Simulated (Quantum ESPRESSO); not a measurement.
**How a calculation on CrI3 (R-3, 8 atoms in the cell) responds to its settings**

```xyz
8
Lattice="3.2525 1.8778 5.9824 -3.2525 1.8778 5.9824 0.0000 -3.7556 5.9824" Properties=species:S:1:pos:R:3 pbc="T T T"
Cr     0.0000     0.0000     5.9823
Cr     0.0000     0.0000    11.9648
I     -2.1694     0.0019     7.5617
I      1.0831    -1.8797     7.5617
I      1.0863     1.8778     7.5617
I      2.1694    -0.0019    10.3854
I     -1.0831     1.8797    10.3854
I     -1.0863    -1.8778    10.3854
```
Moments meant for the start (each program seeds them in its own way; μB, in the order of the atoms Cr Cr I I I I I I): 3.0 3.0 0.0 0.0 0.0 0.0 0.0 0.0.

Base run A: PBE, SSSP 1.1.2 efficiency (PBE) pseudopotentials in Quantum ESPRESSO 7.5, self-consistent single point.

Its settings: ecutwfc = 50 Ry; ecutrho = 400 Ry; occupations = smearing; smearing = fd; degauss = 0.0073499 Ry; nspin = 2; potentials = {Cr: cr_pbe_v1.5.uspp.F.UPF, I: I.pbe-n-kjpaw_psl.0.2.UPF}; K_POINTS = automatic 4 4 4 0 0 0; conv_thr = 1e-10 Ry; mixing_beta = 0.3.

The starting cell was generated: these elements placed on a structure prototype, without a prior relaxation; it need not be a known phase or ordering of this composition. Its lattice was rescaled by a random factor within 2.5 % of one. The magnetic order is the one reached from the typed start; others were not searched systematically. In the base run, with a pressure of about 7 GPa the cell is away from its equilibrium volume at this level.

ΔF is the free energy per atom less that of run A. 

Run A gave: pressure (GPa) 7.25; largest force (eV/Å) 0.480; size of the net moment (μB/atom) 0.75; TS (meV/atom) 1.8; k-points 14.

Runs:
- B: degauss, K_POINTS = 0.002205 Ry, automatic 3 3 3 0 0 0
- C: degauss, K_POINTS = 0.0073499 Ry, automatic 3 3 3 0 0 0
- D: degauss, K_POINTS = 0.02205 Ry, automatic 3 3 3 0 0 0
- E: degauss, K_POINTS = 0.002205 Ry, automatic 4 4 4 0 0 0
- F: degauss, K_POINTS = 0.02205 Ry, automatic 4 4 4 0 0 0
- G: degauss, K_POINTS = 0.002205 Ry, automatic 5 5 5 0 0 0
- H: degauss, K_POINTS = 0.0073499 Ry, automatic 5 5 5 0 0 0
- I: degauss, K_POINTS = 0.02205 Ry, automatic 5 5 5 0 0 0
- J: degauss, K_POINTS = 0.002205 Ry, automatic 6 6 6 0 0 0
- K: degauss, K_POINTS = 0.0073499 Ry, automatic 6 6 6 0 0 0
- L: degauss, K_POINTS = 0.02205 Ry, automatic 6 6 6 0 0 0

Q: What does run D change against A?

A: The free energy falls by 32.8 meV/atom, the pressure goes from 7.25 to 7.50 GPa, the largest force goes from 0.480 to 0.384 eV/Å and the size of the net moment stays at 0.75 μB/atom.

Q: What does run B change against A?

A: The free energy rises by 1.0 meV/atom, the pressure hardly changes (7.25 to 7.27 GPa), the largest force moves little (0.480 to 0.486 eV/Å) and the size of the net moment stays at 0.75 μB/atom.

| run | ΔF (meV/atom) | pressure (GPa) | largest force (eV/Å) | size of the net moment (μB/atom) | TS (meV/atom) | k-points |
|---|---|---|---|---|---|---|
| A | 0.00 | 7.25 | 0.480 | 0.75 | 1.8 | 14 |
| B | 1.02 | 7.27 | 0.486 | 0.75 | 0.0 | 6 |
| C | 0.63 | 7.28 | 0.480 | 0.75 | 1.9 | 6 |
| D | -32.8 | 7.50 | 0.384 | 0.75 | 114.1 | 6 |
| E | 0.34 | 7.24 | 0.485 | 0.75 | 0.0 | 14 |
| F | -33.4 | 7.48 | 0.383 | 0.75 | 113.9 | 14 |
| G | 0.24 | 7.24 | 0.484 | 0.75 | 0.0 | 23 |
| H | -0.07 | 7.25 | 0.479 | 0.75 | 1.7 | 23 |
| I | -33.3 | 7.48 | 0.383 | 0.75 | 113.9 | 23 |
| J | 0.22 | 7.24 | 0.484 | 0.75 | 0.0 | 40 |
| K | -0.09 | 7.24 | 0.480 | 0.75 | 1.7 | 40 |
| L | -33.3 | 7.48 | 0.383 | 0.74 | 113.9 | 40 |
